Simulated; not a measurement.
zinc blende CdTe, (001) cell, strained to CdTe +1.0% (held in plane at the lattice of CdTe strained by +1 %): strain +1.01 and +1.01 % in plane, -1.25 % along the normal after relaxing.

```yaml
crystal:
  lattice:
    - [4.72658, 0.00000, 0.00000]
    - [0.00000, 4.72658, 0.00000]
    - [0.00000, 0.00000, 6.53503]
  atoms:
    - { symbol: Cd, position: [0.00000, 0.00000, 0.00000] }
    - { symbol: Te, position: [0.50000, 0.00000, 0.25000] }
    - { symbol: Cd, position: [0.50000, 0.50000, 0.50000] }
    - { symbol: Te, position: [0.00000, 0.50000, 0.75000] }
```

Values marked by level come from PBE (plane waves to 420 eV, PAW); r2SCAN (plane waves to 500 eV, PAW); PBE with spin-orbit coupling (plane waves to 420 eV, PAW); HSE06 (plane waves to 420 eV, PAW); HSE06 with spin-orbit coupling (plane waves to 420 eV, PAW). Geometries and values that name no level are of the first. Values not marked SOC have no spin–orbit coupling. Its k-point mesh 7×7×5, Fermi–Dirac width 0.01 eV. HSE06 ran on meshes of its own (4×4×3); its edges and gaps are taken over the mesh and over extra points off it, mostly where PBE has its edges.

All levels ran on one geometry.

```
level       mesh  gap (eV)  valence edge over the mean potential (eV)  conduction edge (eV)
---------  -----  --------  -----------------------------------------  --------------------
PBE        7×7×5      0.52                                      -0.18                  0.34
r2SCAN     7×7×5      1.01                                      -0.43                  0.57
HSE06      4×4×3      1.35                                      -0.65                  0.70
PBE+SOC    7×7×5      0.27                                       0.07                  0.34
HSE06+SOC  4×4×3      1.07                                      -0.37                  0.70
```
